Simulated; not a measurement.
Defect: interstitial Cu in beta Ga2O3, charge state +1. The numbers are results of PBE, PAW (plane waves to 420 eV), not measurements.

120-site cell at the relaxed PBE lattice, the Γ point alone, smearing 0.01 eV, spin-restricted, no finite-size correction. Static, classical nuclei. The charge state is imposed; whether it is stable for some Fermi level was not computed. Sites that were not tried may lie lower. The start lies 1.03 eV above the lowest site run (PBE).

Barriers: single points on a 2×2×2 k-point mesh shifted by half a step at the bands' geometries (they differ from the bands' own by up to 0.07 eV, and are uncertain by about as much).

Relaxed starting cell (atoms counted from 1):

```xyz
121
Lattice="12.4550 0.0000 0.0000 0.0000 9.2503 0.0000 -2.7827 0.0000 11.4204" Properties=species:S:1:pos:R:3 pbc="T T T"
Ga    -0.0428     0.0007     4.5392
Ga    -1.3524     0.0005    10.2435
Ga     0.0158     3.0942     4.5202
Ga    -1.3473     3.0857    10.2435
Ga     0.0158     6.1574     4.5202
Ga    -1.3474     6.1656    10.2435
Ga     4.6936     1.6269     1.0315
Ga     3.4625     1.5401     6.8943
Ga     4.8195     4.6257     1.1390
Ga     3.4644     4.6259     6.8768
Ga     4.6937     7.6245     1.0314
Ga     3.4624     7.7116     6.8943
Ga     1.5317     1.5573     1.7849
Ga     0.1250     1.5472     7.4722
Ga     1.5562     4.6256     1.7923
Ga     0.1177     4.6258     7.4687
Ga     1.5319     7.6938     1.7847
Ga     0.1250     7.7042     7.4722
Ga     3.1395     0.0008     3.9940
Ga     1.8891     0.0006     9.5494
Ga     3.3256     3.0905     3.9095
Ga     1.8931     3.1034     9.5559
Ga     3.3256     6.1611     3.9093
Ga     1.8930     6.1479     9.5561
O      1.8937     0.0005     0.6324
O      0.4776     0.0006     6.3098
O      1.9301     3.0860     0.6213
O      0.4851     3.0864     6.3093
O      1.9301     6.1652     0.6212
O      0.4851     6.1651     6.3092
O      2.9682     1.5514     5.0967
O      1.4613     1.5660    10.6882
O      2.9994     4.6259     5.0818
O      1.5515     4.6256    10.7654
O      2.9684     7.7003     5.0966
O      1.4611     7.6854    10.6882
O      1.3425     0.0006     3.2369
O     -0.0269     0.0006     8.8892
O      1.3977     3.0875     3.2269
O     -0.0237     3.0994     8.8876
O      1.3977     6.1641     3.2268
O     -0.0237     6.1520     8.8876
O      3.4509     1.5456     2.4808
O      2.0617     1.5424     8.1533
O      3.4835     4.6256     2.4898
O      2.0726     4.6258     8.1607
O      3.4510     7.7057     2.4807
O      2.0617     7.7091     8.1533
O      5.7457     0.0005     1.0672
O      4.4596     0.0007     7.2118
O      5.7894     3.0686     1.4428
O      4.4570     3.0801     7.1845
O      5.7895     6.1828     1.4424
O      4.4571     6.1717     7.1842
O     -0.9979     1.5576     4.2336
O     -2.3532     1.5449     9.9779
O     -1.0012     4.6258     4.2348
O     -2.3512     4.6256     9.9826
O     -0.9979     7.6940     4.2336
O     -2.3532     7.7065     9.9779
Ga     6.3715     1.6285     4.6868
Ga     4.8209     1.5399    10.2432
Ga     6.2481     4.6259     4.5800
Ga     4.8198     4.6256    10.2633
Ga     6.3713     7.6233     4.6867
Ga     4.8209     7.7112    10.2432
Ga    11.1145     0.0005     1.1787
Ga     9.6368     0.0006     6.8952
Ga    11.0521     3.0942     1.1987
Ga     9.6320     3.0858     6.8964
Ga    11.0521     6.1571     1.1986
Ga     9.6320     6.1656     6.8964
Ga     7.9393     0.0002     1.7178
Ga     6.3945     0.0008     7.5898
Ga     7.7408     3.0903     1.8105
Ga     6.3906     3.1036     7.5832
Ga     7.7409     6.1608     1.8106
Ga     6.3906     6.1483     7.5830
Ga     9.5369     1.5583     3.9352
Ga     8.1593     1.5474     9.6668
Ga     9.5122     4.6257     3.9265
Ga     8.1664     4.6257     9.6709
Ga     9.5369     7.6932     3.9354
Ga     8.1593     7.7040     9.6667
O      8.1010     1.5524     0.6202
O      6.8206     1.5654     6.4497
O      8.0667     4.6256     0.6382
O      6.7322     4.6259     6.3740
O      8.1011     7.6985     0.6200
O      6.8208     7.6865     6.4495
O      9.1739     0.0006     5.0857
O      7.8069     0.0006    10.8295
O      9.1384     3.0867     5.0982
O      7.7993     3.0863    10.8302
O      9.1384     6.1648     5.0982
O      7.7994     6.1651    10.8302
O      7.6178     1.5489     3.2394
O      6.2226     1.5423     8.9853
O      7.5841     4.6257     3.2297
O      6.2115     4.6258     8.9790
O      7.6179     7.7027     3.2393
O      6.2226     7.7092     8.9851
O      9.7281     0.0006     2.4811
O      8.3108     0.0007     8.2492
O      9.6703     3.0874     2.4921
O      8.3073     3.0992     8.2514
O      9.6703     6.1639     2.4921
O      8.3072     6.1524     8.2513
O     12.0668     1.5581     1.4850
O     10.6373     1.5448     7.1613
O     12.0694     4.6256     1.4839
O     10.6353     4.6257     7.1579
O     12.0668     7.6932     1.4850
O     10.6373     7.7067     7.1613
O      5.3210     0.0008     4.6304
O      3.8263     0.0005     9.9184
O      5.2770     3.0699     4.2760
O      3.8268     3.0800     9.9555
O      5.2771     6.1818     4.2757
O      3.8268     6.1711     9.9553
Cu     5.5529     0.0007     2.8498
```
Cell charge +1.

End state 1 differs by these moves (Å; atoms that move under 0.08 Å are left out):

```json
[
 {"atom": "7", "element": "Ga", "Δx": "0.00", "Δy": "-0.17", "Δz": "0.00"},
 {"atom": "9", "element": "Ga", "Δx": "-0.13", "Δy": "0.08", "Δz": "-0.11"},
 {"atom": "11", "element": "Ga", "Δx": "0.13", "Δy": "0.08", "Δz": "0.11"},
 {"atom": "19", "element": "Ga", "Δx": "0.19", "Δy": "-0.01", "Δz": "-0.08"},
 {"atom": "21", "element": "Ga", "Δx": "-0.19", "Δy": "-0.01", "Δz": "0.08"},
 {"atom": "34", "element": "O", "Δx": "-0.09", "Δy": "0.02", "Δz": "-0.08"},
 {"atom": "36", "element": "O", "Δx": "0.09", "Δy": "0.02", "Δz": "0.08"},
 {"atom": "49", "element": "O", "Δx": "0.04", "Δy": "0.02", "Δz": "0.38"},
 {"atom": "51", "element": "O", "Δx": "-0.04", "Δy": "0.02", "Δz": "-0.38"},
 {"atom": "61", "element": "Ga", "Δx": "0.00", "Δy": "-0.17", "Δz": "0.00"},
 {"atom": "63", "element": "Ga", "Δx": "0.12", "Δy": "0.09", "Δz": "0.11"},
 {"atom": "65", "element": "Ga", "Δx": "-0.12", "Δy": "0.09", "Δz": "-0.11"},
 {"atom": "73", "element": "Ga", "Δx": "-0.20", "Δy": "-0.01", "Δz": "0.09"},
 {"atom": "75", "element": "Ga", "Δx": "0.20", "Δy": "-0.01", "Δz": "-0.09"},
 {"atom": "88", "element": "O", "Δx": "0.09", "Δy": "0.02", "Δz": "0.08"},
 {"atom": "90", "element": "O", "Δx": "-0.09", "Δy": "0.02", "Δz": "-0.08"},
 {"atom": "115", "element": "O", "Δx": "-0.04", "Δy": "0.01", "Δz": "-0.35"},
 {"atom": "117", "element": "O", "Δx": "0.04", "Δy": "0.01", "Δz": "0.35"},
 {"atom": "121", "element": "Cu", "Δx": "0.00", "Δy": "3.08", "Δz": "0.00"}
]
```

Q: Predict the forward and backward barriers to end state 1 from PBE, PAW.

A: forward 0.97 eV, backward 0.97 eV; at the saddle point atom 121 has neighbours 2 Ga at 2.22; O at 2.10, 2 O at 2.13, O at 2.14, O at 2.16, O at 2.20 Å. The saddle point's order was not checked, and it lies on a symmetry element of the cell, where a band can be held.
